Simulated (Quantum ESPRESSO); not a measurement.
A working Quantum ESPRESSO input for ScGePt (Pnma, 12 atoms in the cell) (DFT, PBEsol, plane waves, PSlibrary PAW (PBE) pseudopotentials):

```fortran
&CONTROL
  calculation = 'scf',
  prefix = 'run',
  outdir = './tmp/',
  pseudo_dir = './',
  tprnfor = .true.,
  tstress = .true.,
/
&SYSTEM
  ibrav = 0,
  nat = 12,
  ntyp = 3,
  ecutwfc = 55,
  ecutrho = 550,
  occupations = 'smearing',
  smearing = 'cold',
  degauss = 0.0073499,
  input_dft = 'pbesol',
/
&ELECTRONS
  conv_thr = 1.0d-9,
/
ATOMIC_SPECIES
Sc    44.9559  Sc.pbe-spn-kjpaw_psl.1.0.0.UPF
Ge    72.6300  Ge.pbe-n-kjpaw_psl.1.0.0.UPF
Pt   195.0840  Pt.pbe-n-kjpaw_psl.1.0.0.UPF
ATOMIC_POSITIONS {crystal}
Sc    0.998950000    0.250000000    0.704510000
Sc    0.001050000    0.750000000    0.295490000
Sc    0.501050000    0.750000000    0.204510000
Sc    0.498950000    0.250000000    0.795490000
Ge    0.304040000    0.250000000    0.407490000
Ge    0.695960000    0.750000000    0.592510000
Ge    0.195960000    0.750000000    0.907490000
Ge    0.804040000    0.250000000    0.092510000
Pt    0.204820000    0.250000000    0.082680000
Pt    0.795180000    0.750000000    0.917320000
Pt    0.295180000    0.750000000    0.582680000
Pt    0.704820000    0.250000000    0.417320000
K_POINTS {automatic}
3 6 3  0 0 0
CELL_PARAMETERS {angstrom}
   6.639760000     0.000000000     0.000000000
   0.000000000     4.229660000     0.000000000
   0.000000000     0.000000000     7.434240000
```

The run converged in 21 iterations: free energy E − TS -57341.8688 eV; Fermi level (on the code's own zero) 12.56 eV; pressure -2.34 GPa; largest force (vector length) 0.134 eV/Å. Each of these slips is then made, one at a time:

(1)
```diff
-  pseudo_dir = './',
+  pseudo_dir = './pseudo/',
```

(2)
```diff
   input_dft = 'pbesol',
-/
 &ELECTRONS
```

(3)
```diff
-  degauss = 0.0073499,
```

Q: What happens in each case?

A: 
(1) A wrong folder for the potentials. The program stopped before any SCF iteration.
```
Error in routine readpp (1):
file ./pseudo/Sc.pbe-spn-kjpaw_psl.1.0.0.UPF not found
```

(2) A namelist without its closing slash. The program stopped before any SCF iteration.
```
Error in routine  read_namelists (1):
bad line in namelist &system: "&ELECTRONS" (error could be in the previous line)
```

(3) Smearing without a width. The program stopped before any SCF iteration.
```
Error in routine  set_occupations (1):
smearing requires a value for gaussian broadening (degauss)
```

The starting cell comes from a database of computed structures (which also holds hypothetical and non-ambient phases and stackings), without a prior relaxation at this level. Spin polarisation is off.

Left out of this page: 4 runs of the series outside the window shown, repeating another row's setting, or not comparable.
